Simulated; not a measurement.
Input and output of a relaxation of cell and atoms for K₂Se (Fm-3m, 3 atoms in the cell).

Computed with LDA (PW92), PAW files made with PBE (plane waves).

```xyz
3
Lattice="0.0000 3.8360 3.8360 3.8360 0.0000 3.8360 3.8360 3.8360 0.0000" Properties=species:S:1:pos:R:3 pbc="T T T"
K      1.9180     1.9180     1.9180
K      5.7539     5.7539     5.7539
Se     0.0000     0.0000     0.0000
```

Reference input (self-consistent single point, DFT, LDA (PW92), plane waves, PAW files made with PBE): kpoints.mp_grid.grid = 8 8 8; hamiltonian.xc = lda; hamiltonian.pseudopotentials = {kind: paw} (the program's default PAW files); scf.occupations.method = fixed. This run's input differs from it in these lines:

```diff
@@ -21,2 +21,4 @@
     method: fixed
+relax:
+  cell: {}
 output:
```

Output (repeated stretches shortened):

```
   [... SCF lines of the steps left out ...]
relax step   1: F+E_penalty+E_count = -8379.13971798 eV  Δ(F+E_penalty+E_count) = +0.000e0 eV  max|allowed force component| = 1.773e-17 eV/Å  Δτ_max = 0.0000 Å  P = -1.462 GPa  Ω = 112.889 Å³  (7 SCF iters, dr2 threshold 1.00e-7 eV, accepted)
relax step   2: F+E_penalty+E_count = -8379.17461009 eV  Δ(F+E_penalty+E_count) = -3.489e-2 eV  max|allowed force component| = 4.472e-17 eV/Å  Δτ_max = 0.0000 Å  P = -0.787 GPa  Ω = 108.003 Å³  energy of the carried Pulay correction = +1.599e-4 eV  [...]
   [... lines left out ...]
relax step   4: F+E_penalty+E_count = -8379.18611825 eV  Δ(F+E_penalty+E_count) = -3.050e-4 eV  max|allowed force component| = 7.556e-17 eV/Å  Δτ_max = 0.0000 Å  P = -0.011 GPa  Ω = 103.605 Å³  energy of the carried Pulay correction = +3.101e-4 eV  [...]
relax step   5: F+E_penalty+E_count = -8379.18584355 eV  Δ(F+E_penalty+E_count) = +2.747e-4 eV  max|allowed force component| = 6.245e-17 eV/Å  Δτ_max = 0.0000 Å  P = -0.012 GPa  Ω = 103.605 Å³  stress off target by 1.20e-2 GPa  SCF on the basis [...]
basis re-selected at this cell: Δ(F+E_penalty+E_count) = +2.747e-4 eV, ΔP = -0.001 GPa vs the last step
the relaxation is at rest under the 48 symmetry operations that the run kept from its start: a minimum is not shown …
Stability not checked: this state was not tested for a lower state beside it, because too few of the mixer's solves of this state at the end of the SCF gave a …
Free energy (F): -8379.185844 eV
Internal energy: -8379.185844 eV  (E = F + TS)
   [... lines left out ...]
Fermi energy:    3.018427 eV
  cell:  # Å, volume = 103.6049 Å³
   [... lines left out ...]
    - [6.114446439474709e-34, 3.7277785130112426, 3.7277785130112426]
    - [3.7277785130112426, 3.1288768889499475e-34, 3.7277785130112426]
    - [3.7277785130112426, 3.7277785130112426, -9.474207373665236e-35]
  atoms:
    - { symbol: K, position: [0.25, 0.25, 0.25] }
    - { symbol: K, position: [0.75, 0.75, 0.75] }
    - { symbol: Se, position: [1.4225405431234645e-34, -1.98039957964247e-34, -2.0919713869462715e-34] }
```

The run converged. 

Summary of the result:
```
Item                                                                                                                    Result
------------------------------------------------  ----------------------------------------------------------------------------
Free energy E − TS (on the zero of these files)                                                                  -8379.1858 eV
Top of the valence band (on the code's own zero)                                                                       3.02 eV
Gap on the k-point mesh                                                                                                2.07 eV
Pressure                                                                                                             -0.01 GPa
Final cell                                        a = 5.2719 Å, b = 5.2719 Å, c = 5.2719 Å, α = 60.00°, β = 60.00°, γ = 60.00°
Final volume per atom                                                                                                 34.53 Å³
Relaxation steps                                                                                                             5
```

The starting cell comes from a database of computed structures (which also holds hypothetical and non-ambient phases and stackings), without a prior relaxation at this level. The relaxation keeps the symmetry of its start, so its end need not be a minimum. The program's pressure includes its estimate of the finite-basis (Pulay) stress.

Keys are those of the program.
